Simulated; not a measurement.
## Pressure series in PtS2

The reference is PtS₂ in the CdI2 type structure (space group P-3m1, No. 164; a = 3.584 Å, c = 4.657 Å; layered, stacked along the Cartesian z axis).

Cell and atoms are relaxed at each pressure.

Computed with PBE-D3(BJ) (PAW, no spin-orbit coupling).

Candidates:
(a) pressure 7.5 GPa
(b) pressure 1.5 GPa
(c) pressure 5 GPa
(d) pressure 0.7 GPa

Before the change:

```
Item       Value
---------  -----
c/a ratio  1.299
```

Order them by c/a ratio, lowest first.

(a) pressure 7.5 GPa (1.208), (c) pressure 5 GPa (1.225), (b) pressure 1.5 GPa (1.265), (d) pressure 0.7 GPa (1.281)

Load acts through the strain it causes; cell and atoms are relaxed under it. Whether these cells are dynamically stable was not tested. Competing high-pressure phases were not computed. The final runs are not spin-polarised.
